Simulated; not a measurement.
SiC (zinc blende, 3C), cut as cube centred on a ring, 112 atoms under the ending, 1.31 nm across, dimers on {100} faces; the ending is hydrogen

These are PBE (plane waves to 420 eV, PAW) values and carry that method's errors.

k-points: zone centre alone; occupations: Fermi-Dirac, 0.020 eV; spin polarisation not allowed. No spin-orbit coupling.

 The relaxation kept the symmetry of its start, so a lower minimum of less symmetry isn't excluded.

Levels round the gap, from the highest filled one. The participation number counts the atoms that a level spreads over, the last column its weight on the outer atoms and the ending.

```json
[
 {"level": "filled, level 247", "E (eV)": "-0.45", "participation number": "115", "weight": "0.68"},
 {"level": "filled, level 248", "E (eV)": "-0.45", "participation number": "115", "weight": "0.68"},
 {"level": "filled, level 249", "E (eV)": "-0.42", "participation number": "72", "weight": "0.65"},
 {"level": "filled, level 250", "E (eV)": "-0.42", "participation number": "72", "weight": "0.65"},
 {"level": "filled, level 251", "E (eV)": "-0.34", "participation number": "50", "weight": "0.71"},
 {"level": "filled, level 252", "E (eV)": "-0.01", "participation number": "78", "weight": "0.65"},
 {"level": "filled, level 253", "E (eV)": "-0.01", "participation number": "78", "weight": "0.65"},
 {"level": "filled, level 254", "E (eV)": "0.00", "participation number": "68", "weight": "0.73"},
 {"level": "empty, level 255", "E (eV)": "2.83", "participation number": "108", "weight": "0.48"},
 {"level": "empty, level 256", "E (eV)": "2.83", "participation number": "108", "weight": "0.48"},
 {"level": "empty, level 257", "E (eV)": "2.90", "participation number": "78", "weight": "0.73"},
 {"level": "empty, level 258", "E (eV)": "3.08", "participation number": "78", "weight": "0.74"},
 {"level": "empty, level 259", "E (eV)": "3.08", "participation number": "78", "weight": "0.74"},
 {"level": "empty, level 260", "E (eV)": "3.11", "participation number": "98", "weight": "0.47"},
 {"level": "empty, level 261", "E (eV)": "3.33", "participation number": "105", "weight": "0.65"},
 {"level": "empty, level 262", "E (eV)": "3.33", "participation number": "105", "weight": "0.65"}
]
```
